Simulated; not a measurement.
Step 2 of the relaxation of O on the N site in zinc-blende BN, charge +1: positions (Å) and forces (eV/Å). Level of theory: PBE, PAW (plane waves to 420 eV). 2×2×2 shifted k-points, no spin polarisation. The relaxation began from host sites, with small random moves. Other starts of this defect can end lower.

```
64
Lattice="7.2497 0.0000 0.0000 0.0000 0.0000 -7.2497 0.0000 7.2497 0.0000" Properties=species:S:1:pos:R:3:forces:R:3 pbc="T T T"
B      0.0116     0.0097    -0.0005   -0.6970   -0.7523   -0.2634
B     -0.0165     1.8001    -1.8238   -1.3143   -1.0556   -1.0207
B      1.8054     1.8105    -0.0051    1.6400   -1.0034    1.3973
B      1.8089     0.0042    -1.8536    0.2839   -0.0591    1.1408
O      0.8964     2.7149    -0.8777    0.1312    0.0971   -0.8522
N      0.9188     0.9093    -2.7045   -0.7143    0.6947   -0.4443
N      2.7294     0.9392    -0.9278   -1.3486   -0.7604    0.8066
N      2.7081     2.7265    -2.7259   -0.4299   -0.1452    0.5443
B      0.0054     3.6386    -0.0083   -1.5370    0.9552    1.6458
B      0.0236     5.4579    -1.8450   -0.7933   -0.0535    1.0313
B      1.8321     5.4455     0.0157   -0.4248    0.1152   -0.9451
B      1.8344     3.6742    -1.8570    1.2139    0.7332   -0.5697
N      0.9059     6.3668    -0.9128    0.2644   -0.4331   -0.0107
N      0.9060     4.5496    -2.7063    0.0518   -0.7681   -0.7409
N      2.7186     4.5428    -0.9118   -0.3871   -0.7585    0.0021
N      2.7064     6.3511    -2.7319    0.4243   -0.0800   -0.0315
B     -0.0116    -0.0210    -3.6190    0.0494    0.7351   -0.3467
B     -0.0168     1.7916    -5.4423    0.1885    0.5890    0.3159
B      1.8025     1.8314    -3.6470    0.2208   -0.3992    0.2605
B      1.7913    -0.0117    -5.4412    0.8893    0.3350   -0.2268
N      0.9048     2.7262    -4.5352   -0.0758   -0.3324   -0.6277
N      0.8905     0.9028    -6.3606    0.4461    0.5865    0.0643
N      2.7156     0.9041    -4.5433   -0.3714    0.1723    0.1428
N      2.7089     2.7569    -6.3440   -0.1088   -1.5639   -0.6501
B     -0.0157     3.6184    -3.6780    0.3760    0.2561    1.2788
B      0.0030     5.4531    -5.4215   -0.2589   -0.6304   -0.6823
B      1.8265     5.4554    -3.6390   -0.0094   -0.4429    0.0396
B      1.8269     3.6263    -5.4679   -0.3359    0.3205    1.1506
N      0.9086     6.3413    -4.5435   -0.1646    0.1277    0.3793
N      0.9360     4.5206    -6.3567   -0.8139    0.2213   -0.2096
N      2.7325     4.5299    -4.5282   -0.5040    0.2782   -0.4551
N      2.7257     6.3386    -6.3653   -0.4091    0.1496    0.8869
B      3.6110    -0.0147     0.0108    0.7016    0.5236   -0.4896
B      3.6189     1.7895    -1.7933    0.6734    1.1291   -0.8178
B      5.4314     1.7942    -0.0012   -0.3548    0.5170    0.0992
B      5.4237     0.0011    -1.8224    0.1894   -0.2835    0.2355
N      4.5233     2.7280    -0.9053    0.1309   -0.6200    0.0065
N      4.5338     0.8961    -2.7137   -0.3260    0.2527   -0.2109
N      6.3289     0.9011    -0.8893    0.9086    0.6658   -0.7318
N      6.3485     2.7375    -2.7116    0.3471   -0.7744   -0.0328
B      3.6321     3.6078     0.0110    0.2095    0.8476   -0.5377
B      3.6162     5.4370    -1.8248    0.5932    0.2558    0.1083
B      5.4619     5.4286     0.0124   -0.7217    0.1958   -0.4533
B      5.4257     3.6363    -1.8175    0.0454   -0.3882    0.2025
N      4.5355     6.3540    -0.9134   -0.2236   -0.5287    0.0878
N      4.5468     4.5226    -2.7182   -0.8085    0.4028   -0.2807
N      6.3382     4.5092    -0.9063    1.1299    0.4628   -0.2753
N      6.3434     6.3503    -2.7336    0.0154   -0.3269    0.3270
B      3.6232    -0.0015    -3.6336   -0.0133    0.0403    0.0614
B      3.6259     1.8187    -5.4182   -0.0852   -0.4190   -0.6704
B      5.4336     1.7816    -3.6312   -0.2847    0.8106    0.3730
B      5.4274    -0.0070    -5.4394    0.0079    0.0249    0.0188
N      4.5136     2.7089    -4.5296    0.6125    0.1986    0.0137
N      4.5302     0.8994    -6.3469   -0.3581    0.1897    0.2337
N      6.3300     0.9110    -4.5246    0.5223   -0.6095   -0.2894
N      6.3441     2.7109    -6.3420    0.5271   -0.0033   -0.6114
B      3.6090     3.6254    -3.6393    0.7495    0.0580    0.3557
B      3.6356     5.4339    -5.4421    0.0330    0.0559    0.0402
B      5.4313     5.4344    -3.6283    0.0532   -0.0222    0.0066
B      5.4478     3.6204    -5.4438   -0.5404    0.1562    0.0716
N      4.5268     6.3443    -4.5300    0.0456   -0.1492   -0.1405
N      4.5362     4.5370    -6.3534    0.0829   -0.4119    0.3607
N      6.3448     4.5263    -4.5352   -0.0310    0.2147   -0.2352
N      6.3369     6.3318    -6.3424    0.6873    0.4061    0.1640
```

The cell's energy here lies 0.78 eV above the relaxed end, reached after 5 steps.
